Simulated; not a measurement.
Take HfO$_{2}$ (space group P4_2/nmc, No. 137; a = 3.567 Å, c = 5.166 Å) as the base. Axes: x, y, z lie along a, b, c of the conventional cell.

Method: PBEsol, PAW, cutoff 420 eV, spin-orbit coupling left out.

The change: uniaxial strain ε_xx = +5.25 %, all other strain components held at zero, atoms relaxed at fixed cell.

**Question.** Predict the stress tensor and what it implies for the stiffness.

**Answer.** Stress of the strained cell less that of the base (GPa, compression positive):
```
 -17.26    0.00    0.00
   0.00  -11.16    0.00
   0.00    0.00   -2.58
```

Then −Δσ_ii/ε with ε = 0.0525 gives secant stiffness values (nonlinear terms included at this strain): C11 ≈ 329 GPa, C12 ≈ 213 GPa and C13 ≈ 49 GPa.

As a check, the harmonic strain energy −½ V₀ Δσ:ε is 31 meV/atom; the computed energy rise is 33 meV/atom.

No phonon test of stability was made. This is not the structure that HfO2 has at room temperature and ambient pressure.
